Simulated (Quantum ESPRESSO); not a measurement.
# Input and output of a self-consistent single point for LaGe3Os (I4mm, 5 atoms in the cell) (Quantum ESPRESSO)

Method: LDA (PZ), GBRV 1.5 ultrasoft (LDA) pseudopotentials (plane waves; Quantum ESPRESSO).

Input:

```fortran
&control
    calculation = 'scf'
    prefix = 'scf'
    outdir = './tmp'
    pseudo_dir = './'
    tprnfor = .true.
    tstress = .true.
/
&system
    ibrav = 0
    nat = 5
    ntyp = 3
    ecutwfc = 50
    ecutrho = 400
    occupations = 'smearing'
    smearing = 'fd'
    degauss = 0.0073499
/
&electrons
    conv_thr = 1.0d-10
/
ATOMIC_SPECIES
La   138.9055  la_lda_v1.uspp.F.UPF
Ge    72.6300  ge_lda_v1.4.uspp.F.UPF
Os   190.2300  os_lda_v1.2.uspp.F.UPF
ATOMIC_POSITIONS crystal
La    0.9983400000    0.9983400000    0.0000000000
Ge    0.4256400000    0.4256400000    0.0000000000
Ge    0.2596600000    0.7596600000    0.5000000000
Ge    0.7596600000    0.2596600000    0.5000000000
Os    0.6586900000    0.6586900000    0.0000000000
K_POINTS automatic
6 6 6  0 0 0
CELL_PARAMETERS angstrom
  -2.2244550000     2.2244550000     5.0905150000
   2.2244550000    -2.2244550000     5.0905150000
   2.2244550000     2.2244550000    -5.0905150000
```

Output, abridged:

```
     Message from routine setup:
     using ibrav=0 with symmetry is DISCOURAGED, use correct ibrav instead
     G-vector sticks info
     --------------------
     sticks:   dense  smooth     PW     G-vecs:    dense   smooth      PW
     Sum        3629    1829    607                91785    32531    6289

     bravais-lattice index     =            0
     lattice parameter (alat)  =      11.3084  a.u.
     unit-cell volume          =     679.9321 (a.u.)^3
     number of atoms/cell      =            5
     number of atomic types    =            3
     number of electrons       =        69.00
     number of Kohn-Sham states=           42
     kinetic-energy cutoff     =      50.0000  Ry
     charge density cutoff     =     400.0000  Ry
     scf convergence threshold =      1.0E-10
     mixing beta               =       0.7000
     number of iterations used =            8  plain     mixing
     Exchange-correlation= SLA  PZ   NOGX NOGC
                           (   1   1   0   0   0   0   0)

     crystal axes: (cart. coord. in units of alat)
               a(1) = (  -0.371726   0.371726   0.850670 )
               a(2) = (   0.371726  -0.371726   0.850670 )
               a(3) = (   0.371726   0.371726  -0.850670 )

     reciprocal axes: (cart. coord. in units 2 pi/alat)
               b(1) = (  0.000000  1.345076  0.587772 )
               b(2) = (  1.345076  0.000000  0.587772 )
               b(3) = (  1.345076  1.345076  0.000000 )

     ./la_lda_v1.uspp.F.UPF
     Pseudo is Ultrasoft + core correction, Zval = 11.0
     Using radial grid of  995 points,  8 beta functions with:
     Q(r) pseudized with  8 coefficients,  rinner =    1.700   1.700   1.700
                                                       1.700   1.700   1.700
                                                       1.700

     ./ge_lda_v1.4.uspp.F.UPF
     Pseudo is Ultrasoft + core correction, Zval = 14.0
     Using radial grid of  873 points,  6 beta functions with:
     Q(r) pseudized with  8 coefficients,  rinner =    1.400   1.400   1.400
                                                       1.400   1.400

     ./os_lda_v1.2.uspp.F.UPF
     Pseudo is Ultrasoft + core correction, Zval = 16.0
     Using radial grid of  983 points,  8 beta functions with:
     Q(r) pseudized with  8 coefficients,  rinner =    1.150   1.150   1.150
                                                       1.150   1.150   1.150
                                                       1.150

     atomic species   valence    mass     pseudopotential
     La               11.00   138.90550     La( 1.00)
     Ge               14.00    72.63000     Ge( 1.00)
     Os               16.00   190.23000     Os( 1.00)

      8 Sym. Ops. (no inversion) found

   Cartesian axes

     site n.     atom                  positions (alat units)
         1        La     tau(   1) = (   0.0000000   0.0000000   1.6985158  )
         2        Ge     tau(   2) = (   0.0000000   0.0000000   0.7241584  )
         3        Ge     tau(   3) = (   0.3717261   0.0000000   0.4417699  )
         4        Ge     tau(   4) = (   0.0000000   0.3717261   0.4417699  )
         5        Os     tau(   5) = (   0.0000000   0.0000000   1.1206556  )

     number of k points=    30  Fermi-Dirac smearing, width (Ry)=  0.0073
                       cart. coord. in units 2pi/alat
        k(    1) = (   0.0000000   0.0000000   0.0000000), wk =   0.0092593
        k(    2) = (   0.2241794   0.2241794   0.0000000), wk =   0.0370370
        k(    3) = (   0.4483588   0.4483588   0.0000000), wk =   0.0370370
   [... 27 lines left out ...]

     Dense  grid:    91785 G-vectors     FFT dimensions: (  72,  72,  72)

     Smooth grid:    32531 G-vectors     FFT dimensions: (  54,  54,  54)

     Initial potential from superposition of free atoms

     starting charge      68.4692, renormalised to      69.0000

     negative rho (up, down):  2.450E-01 0.000E+00

     Self-consistent Calculation

     iteration #  1     ecut=    50.00 Ry     beta= 0.70
     Davidson diagonalization with overlap
     ethr =  1.00E-02,  avg # of iterations =  2.0

     negative rho (up, down):  2.162E-01 0.000E+00

     total energy              =    -939.89472722 Ry
     estimated scf accuracy    <       0.88390055 Ry

     iteration #  2     ecut=    50.00 Ry     beta= 0.70
     Davidson diagonalization with overlap
     ethr =  1.28E-03,  avg # of iterations =  6.5

     negative rho (up, down):  1.969E-01 0.000E+00

     total energy              =    -939.03225913 Ry
     estimated scf accuracy    <      11.43978539 Ry

     iteration #  3     ecut=    50.00 Ry     beta= 0.70
     Davidson diagonalization with overlap
     ethr =  1.28E-03,  avg # of iterations =  8.9

     negative rho (up, down):  2.043E-01 0.000E+00

     total energy              =    -940.43394735 Ry
     estimated scf accuracy    <       0.18763916 Ry

   [... 9 blocks of this kind left out ...]

     iteration # 13     ecut=    50.00 Ry     beta= 0.70
     Davidson diagonalization with overlap
     ethr =  1.45E-11,  avg # of iterations =  2.2

     negative rho (up, down):  2.178E-01 0.000E+00

     total energy              =    -940.45628788 Ry
     estimated scf accuracy    <          1.9E-09 Ry

     iteration # 14     ecut=    50.00 Ry     beta= 0.70
     Davidson diagonalization with overlap
     ethr =  2.72E-12,  avg # of iterations =  4.7

     negative rho (up, down):  2.178E-01 0.000E+00

     End of self-consistent calculation

          k = 0.0000 0.0000 0.0000 (  4109 PWs)   bands (ev):

   -72.1202 -31.5094 -31.5094 -31.5084 -19.1744 -11.0051 -10.9948 -10.9750
   -10.9750 -10.9671 -10.9085 -10.8920 -10.8897 -10.8882 -10.8882 -10.8493
   -10.8237 -10.8178 -10.7962 -10.7962  -2.9157  -2.7658  -2.7658   1.6895
     6.1119   6.2434   9.1261   9.1261   9.7694  10.7415  11.5673  11.6457
    12.7685  12.7685  13.7007  13.7007  15.1272  15.5496  15.6764  15.7171
    15.7171  15.8553

          k = 0.2242 0.2242 0.0000 (  4069 PWs)   bands (ev):

   -72.1202 -31.5101 -31.5100 -31.5079 -19.1694 -11.0015 -10.9821 -10.9750
   -10.9721 -10.9701 -10.9059 -10.9034 -10.8974 -10.8894 -10.8871 -10.8477
   -10.8239 -10.8200 -10.7987 -10.7965  -2.9058  -2.8401  -2.8146   2.1680
     5.6918   6.1113   8.5395   9.4119  10.2343  11.1395  11.4487  11.6250
    12.1944  12.7307  13.1617  13.5827  15.3975  15.5945  15.6914  15.7130
    15.7537  15.8904

   [... 28 blocks of this kind left out ...]

     the Fermi energy is    13.4516 ev

!    total energy              =    -940.45628788 Ry
     estimated scf accuracy    <          1.2E-11 Ry
     smearing contrib. (-TS)   =      -0.00411644 Ry
     internal energy E=F+TS    =    -940.45217145 Ry

     The total energy is F=E-TS. E is the sum of the following terms:
     one-electron contribution =    -452.33758222 Ry
     hartree contribution      =     283.46568183 Ry
     xc contribution           =    -258.17919897 Ry
     ewald contribution        =    -513.40107208 Ry

     convergence has been achieved in  14 iterations

     negative rho (up, down):  2.178E-01 0.000E+00

     Forces acting on atoms (cartesian axes, Ry/au):

     atom    1 type  1   force =    -0.00000000    0.00000000   -0.00239168
     atom    2 type  2   force =     0.00000000    0.00000000    0.00366333
     atom    3 type  2   force =     0.00000000    0.00000000   -0.00196513
     atom    4 type  2   force =     0.00000000    0.00000000   -0.00196513
     atom    5 type  3   force =     0.00000000   -0.00000000    0.00265861

     Total force =     0.005825     Total SCF correction =     0.000007

     negative rho (up, down):  2.178E-01 0.000E+00
          total   stress  (Ry/bohr**3)                   (kbar)     P=      -50.32
  -0.00034446   0.00000000  -0.00000000          -50.67        0.00       -0.00
   0.00000000  -0.00034446  -0.00000000            0.00      -50.67       -0.00
  -0.00000000   0.00000000  -0.00033723           -0.00        0.00      -49.61

   JOB DONE.
```

The run converged in 14 iterations.

The starting cell comes from a database of computed structures (which also holds hypothetical and non-ambient phases and stackings), without a prior relaxation at this level. Spin polarisation is off. With a pressure of about -5 GPa the cell is away from its equilibrium volume at this level.

Cost on one core of a shared machine: roughly 6 min.
